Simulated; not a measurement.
Terminations of the (111) surface of fcc Ni, ferromagnetic, measured from the surface 'clean 1x1'. Atoms come from or go to: Cr: bcc Cr, antiferromagnetic, Cu: fcc Cu, I: ½ I2(g), Mn: fcc-type Mn, layered antiferromagnet, Ni: fcc Ni, ferromagnetic, Pb: fcc Pb, Si: silicon, Sn: beta tin. ΔE is the energy of forming the row's surface from that one (negative: more stable at these reservoirs); the vacuum level's shift is aligned on the shared bottom. No zero-point or thermal terms. These are constructed structures in small cells; real faces may alloy, dewet or reconstruct in larger ones, and not all known structures of the face are among them. Slabs of about 10 Å with all that they carry, Fermi-Dirac smearing of 0.1 eV. Bottom of the slabs: a bare face, its two planes held. Relaxed from the named starts with such symmetry as they have, on meshes of like density; energies extrapolated to zero smearing; no spin-orbit coupling, no U. Spin-polarised runs, if any, are marked in brackets, and their order is one that fits the cell; the others ran without spin. Where a second, spin-polarised start was run, the lower counts. A dash marks a value that is undefined for that row (no clear gap, or no work function of a gapped slab) or was not read reliably on its mesh.

The numbers are results of PBE (plane waves to 420 eV, PAW), not measurements.

```json
[
 {"surface": "a pseudomorphic layer of Si in the host's stacking [spin, 3.3 μB a cell]", "atoms added per 1x1": "+1 Si", "ΔE per 1x1 (eV)": "-0.41", "shift of the vacuum level (eV)": "-0.65", "work function (eV)": "4.41"},
 {"surface": "a pseudomorphic layer of Cr in the host's stacking [spin, 3.1 μB a cell]", "atoms added per 1x1": "+1 Cr", "ΔE per 1x1 (eV)": "0.61", "shift of the vacuum level (eV)": "0.38", "work function (eV)": "5.44"},
 {"surface": "one added row of Ni in 3 [spin, 12.6 μB a cell]", "atoms added per 1x1": "+0.333 Ni", "ΔE per 1x1 (eV)": "0.25", "shift of the vacuum level (eV)": "-0.75", "work function (eV)": "4.32"},
 {"surface": "a pseudomorphic layer of Sn in the host's stacking [spin, 3.4 μB a cell]", "atoms added per 1x1": "+1 Sn", "ΔE per 1x1 (eV)": "(withheld)", "shift of the vacuum level (eV)": "-1.90", "work function (eV)": "3.17"},
 {"surface": "a layer of Si in place of the third plane [spin, 2.1 μB a cell]", "atoms added per 1x1": "-1 Ni, +1 Si", "ΔE per 1x1 (eV)": "(withheld)", "shift of the vacuum level (eV)": "0.14", "work function (eV)": "5.21"},
 {"surface": "(√3x√3)R30° layer of I, one a cell, on the site that continues the host's stacking [spin, 11.7 μB a cell]", "atoms added per 1x1": "+0.333 I", "ΔE per 1x1 (eV)": "-0.58", "shift of the vacuum level (eV)": "-0.69", "work function (eV)": "4.37"},
 {"surface": "p(2x2) layer of Pb, one a cell, on the site that continues the host's stacking [spin, 14.6 μB a cell]", "atoms added per 1x1": "+0.25 Pb", "ΔE per 1x1 (eV)": "-0.24", "shift of the vacuum level (eV)": "-1.19", "work function (eV)": "3.88"},
 {"surface": "(√3x√3)R30° surface alloy, Mn on one Ni site of the top plane [spin, 14.3 μB a cell]", "atoms added per 1x1": "+0.333 Mn, -0.333 Ni", "ΔE per 1x1 (eV)": "(withheld)", "shift of the vacuum level (eV)": "-0.19", "work function (eV)": "4.88"},
 {"surface": "a layer of Cu in place of the third plane [spin, 3.0 μB a cell]", "atoms added per 1x1": "+1 Cu, -1 Ni", "ΔE per 1x1 (eV)": "0.08", "shift of the vacuum level (eV)": "0.02", "work function (eV)": "5.09"},
 {"surface": "a pseudomorphic layer of Mn in the host's stacking [spin, 1.8 μB a cell]", "atoms added per 1x1": "+1 Mn", "ΔE per 1x1 (eV)": "(withheld)", "shift of the vacuum level (eV)": "0.20", "work function (eV)": "5.27"},
 {"surface": "a layer of Mn in place of the second plane [spin, 4.5 μB a cell]", "atoms added per 1x1": "+1 Mn, -1 Ni", "ΔE per 1x1 (eV)": "0.07", "shift of the vacuum level (eV)": "-0.18", "work function (eV)": "4.87"},
 {"surface": "p(2x2), one Ni site of the top plane empty [spin, 15.3 μB a cell]", "atoms added per 1x1": "-0.25 Ni", "ΔE per 1x1 (eV)": "0.27", "shift of the vacuum level (eV)": "-0.39", "work function (eV)": "4.67"}
]
```

Problem. Complete the blanks.

Solution. 
- a pseudomorphic layer of Sn in the host's stacking [spin, 3.4 μB a cell], ΔE per 1x1 (eV): 3.10
- a layer of Si in place of the third plane [spin, 2.1 μB a cell], ΔE per 1x1 (eV): -0.42
- (√3x√3)R30° surface alloy, Mn on one Ni site of the top plane [spin, 14.3 μB a cell], ΔE per 1x1 (eV): -0.09
- a pseudomorphic layer of Mn in the host's stacking [spin, 1.8 μB a cell], ΔE per 1x1 (eV): 0.50
